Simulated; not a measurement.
The reference is SrTe in the rock salt structure (space group Fm-3m, No. 225).

```
CELL_PARAMETERS angstrom
      0.00000     3.35951     3.35951
      3.35951     0.00000     3.35951
      3.35951     3.35951     0.00000
ATOMIC_POSITIONS crystal
  Sr 0.00000 0.00000 0.00000
  Te 0.50000 0.50000 0.50000
```

Cartesian axes are those of the cell as printed.

The values are results of PBE/PAW, without spin-orbit coupling, not measurements.

For the base:

```
Item                                Result
---------------------  -------------------
Band gap                           1.78 eV
Valence-band top at Γ  0.00, 0.00, 0.00 eV
```

Perturbation: the cell is stretched by 1.00 % along z with no lateral relaxation; the atoms relax in the strained cell.

**Question.** What happens to the stress, band gap, energy relative to the base and valence-band top at Γ?

**Answer.** The stress (xx, yy, zz, yz, xz, xy; compression positive) amounts to (-0.12, -0.12, -0.71, 0.00, 0.00, 0.00) GPa; the band gap rises by 0.02 eV, from 1.78 eV to 1.80 eV; the energy increases by 0.9 meV/atom; the valence-band top at Γ (three highest levels, from the VBM) goes from 0.00, 0.00, 0.00 eV to 0.00, 0.00, -0.01 eV.

With Te present, leaving out spin-orbit coupling can change the band edges. Whether these cells are dynamically stable was not tested.
